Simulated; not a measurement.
# WSi2, element substitutions

Consider WSi2 (space group I4/mmm, No. 139; a = 3.229 Å, c = 7.867 Å).

Each row replaces one element on all its sites; cell and atoms are relaxed.

Computed with PBE/PAW, no SOC.

```json
[
 {"case": "base", "shortest interatomic distance": "2.603 Å", "c/a ratio": "2.436"},
 {"case": "Si → P", "shortest interatomic distance": "2.616 Å", "c/a ratio": "2.429"},
 {"case": "Si → Mg", "shortest interatomic distance": "2.798 Å", "c/a ratio": "5.069"},
 {"case": "W → C", "shortest interatomic distance": "[?]", "c/a ratio": "[?]"},
 {"case": "W → Mo", "shortest interatomic distance": "2.596 Å", "c/a ratio": "2.447"}
]
```

Q: Complete the table.

A: 
- W → C, shortest interatomic distance: 2.247 Å
- W → C, c/a ratio: 3.238

Swap products start from the parent's structure and symmetry; they can be hypothetical, and stability was not tested. All five compounds were run without spin polarisation. Mg2W and Si2C changed shape or symmetry markedly on relaxing and may have left the parent's structure type.
